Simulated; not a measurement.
## By hand: formation energy of Nb_Sn + Sn_Nb in Nb3Sn (A15 (Cr3Si type), Pm-3n)

Consider the formation energy of Nb_Sn + Sn_Nb in Nb3Sn (A15 (Cr3Si type), Pm-3n). Reaction: 16 Nb3Sn (A15 (Cr3Si type)) → cell A.

A: a supercell of 64 sites of Nb3Sn (A15 (Cr3Si type), Pm-3n) with Nb on a Sn site (11 Nb at 2.89–3.04 Å and 1 Sn at 2.92 Å); Sn on a Nb site (3 Nb at 2.75–2.92 Å and 3 Sn at 3.08–3.16 Å); the closest two of these centres are 2.9 Å apart; spin state with PBE: run without spin.

Method: PAW, neutral cells at 0 K with nuclei at rest, on structures from PBE. The program runs with its default PAW set. Other levels take these structures. The lattices are those relaxed with PBE, so at other levels the solids can be strained, which adds to the spread. Larger cells are relaxed from a start prepared with the learned potential CHGNet, on a coarser mesh till forces fall under 0.03 eV/Å, which some starts already meet. A dispersion term (D3(BJ), or D4 for r2SCAN) was computed beside these levels and is taken off wherever the name lacks it. Space groups of crystals are read within 0.01 Å. The runs are scalar-relativistic, without spin-orbit coupling. Mesh and cell size may move defect energies by 0.1 eV or more. Cell A has symmetry Pm within 0.02 Å and got no random move, so less symmetric positions, which may lie lower, weren't tried.

Total energies of the cells in eV, at zero smearing width. They compare only within one column; the weights balance every element.

| cell | atoms | weight | PBE | PBE+D3(BJ) |
|---|---|---|---|---|
| A: Nb3Sn:Nb_Sn + Sn_Nb | 64 | +1 | -314907.66824 | -314950.31054 |
| Nb3Sn (A15 (Cr3Si type)) | 64 | −1 | -314908.27100 | -314950.91270 |

PBE: (-314907.66824) − (-314908.27100) = 0.603 eV.

PBE+D3(BJ): (-314950.31054) − (-314950.91270) = 0.602 eV.
